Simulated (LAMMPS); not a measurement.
Size effects in liquid SiC (melted from zinc blende) at 3190 K and zero pressure.

Model: classical MD, pair style vashishta, file SiC.vashishta, run in LAMMPS.

| atoms | volume | first peak of g(r), C-Si | D(C) | D(Si) | rough cost (core-seconds per simulated ps) |
|---|---|---|---|---|---|
| 64 | 15.16 ± 0.05 Å³/atom | 1.87 Å, height 5.4 | (1.3 ± 0.3) × 10^-4 cm²/s | (1.7 ± 0.2) × 10^-4 cm²/s | 0.7 |
| 216 | 15.06 ± 0.02 Å³/atom | 1.88 Å, height 5.1 | (1.30 ± 0.09) × 10^-4 cm²/s | (1.7 ± 0.1) × 10^-4 cm²/s | 2.3 |
| 1000 | 15.22 ± 0.01 Å³/atom | 1.87 Å, height 5.0 | (1.38 ± 0.04) × 10^-4 cm²/s | (1.74 ± 0.03) × 10^-4 cm²/s | 19 |

Periodic images slow diffusion in small cells, by a term that falls as 1/L; here the differences in D lie within the errors, so the rows don't resolve it. The 1000-atom run was also shorter (10 ps of settling, 30 ps at constant pressure and 60 ps at constant volume, against 40, 120 and 240 ps for the smaller cells), so the small, uneven differences in volume can't be put down to size alone. Costs are rough.

Caution: at ambient pressure real SiC sublimes or decomposes before or as it melts, so this liquid is the model's.

Caution: a run this short can hold a crystal over, or a liquid under, the potential's own melting point, which these runs don't give.

Errors of D are the spread over four groups of atoms in one short run; a floor of about 5 %, a picked value, is safer.

Uncertainties are statistical and leave out the potential's own error.
